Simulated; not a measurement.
Consider the following.

```
CELL_PARAMETERS angstrom
      0.00000     2.88042     2.81676
      2.81676     0.00000     2.81676
      2.81676     2.88042     0.00000
ATOMIC_POSITIONS crystal
  Se 0.75000 0.75000 0.75000
  Zn 0.00000 0.00000 0.00000
```

No spin polarisation.

Calculations: PBEsol/PAW, no SOC. Γ-centred 10×10×10 mesh, Fermi–Dirac width 0.05 eV.

Problem. Predict the stress and space group.

Solution. The stress (xx, yy, zz, yz, xz, xy; compression positive) is (-1.11, -1.96, -1.11, 0.00, 0.00, 0.00) GPa and the space group is I-4m2 (No. 119).

The cells carry an imposed strain or load. No phonon test of stability was made. The cell was made from ZnSe in the zinc blende structure (space group F-43m, No. 216) by this change: uniaxial strain ε_yy = +2.26 %.
